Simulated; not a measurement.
```
Al
1.0
    2.85772     0.00000     0.00000
   -1.42886     2.47486     0.00000
    0.00000     0.00000    23.37648
Al
10
Direct
  0.00000   0.00000   0.00042
  0.33333   0.66667   0.10097
  0.66667   0.33333   0.20049
  0.00000   0.00000   0.30029
  0.33333   0.66667   0.40000
  0.66667   0.33333   0.49971
  0.00000   0.00000   0.59951
  0.33333   0.66667   0.69903
  0.66667   0.33333   0.79958
  0.33333   0.66667   0.90000
```

Computed with PBE (plane waves to 420 eV, PAW). Scalar-relativistic, without spin–orbit coupling. Its k-point mesh 27×27×5, Fermi–Dirac width 0.1 eV.

This stack holds a planar fault. Which, and at what energy?

1 × extrinsic fault in 3C of Al, layers hccccccchc; about 115 mJ/m² each.
